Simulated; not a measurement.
# CrAs under a change: As → N

Base system: CrAs (space group Pnma, No. 62; a = 5.6365 Å, b = 3.1764 Å, c = 6.1261 Å; ferromagnetic).

Modification: full substitution As → N; the structure is relaxed again.

The values are results of PBEsol, PAW, 420 eV (spin-orbit coupling left out), not measurements. Γ-centred 8×15×9 mesh, Fermi–Dirac width 0.05 eV, for the changed cell.

```csv
quantity,base,changed,shift
volume per atom,13.71 Å³,7.87 Å³,-5.84 Å³
density,7.69 g/cm³,6.96 g/cm³,-0.722 g/cm³
space group,Pnma (No. 62),Pnma (No. 62),–
band gap,zero,zero,–
magnetic state,ferromagnetic,non-magnetic,–
largest site moment,0.78 μB,0.00 μB,-0.78 μB
```

Cost of the whole job for the changed cell (relaxation, final SCF and bands): roughly 6 core-minutes.

The magnetic state is the one reached from the starting moments; the real material's order can differ, and small cells can't hold many antiferromagnetic ones. No phonon test of stability was made. As relaxed here, CrN is a hypothetical phase, not in the database extracts checked. Seeded moments were not kept for As → N. Spin-polarised in the final run: base; the other runs are not.
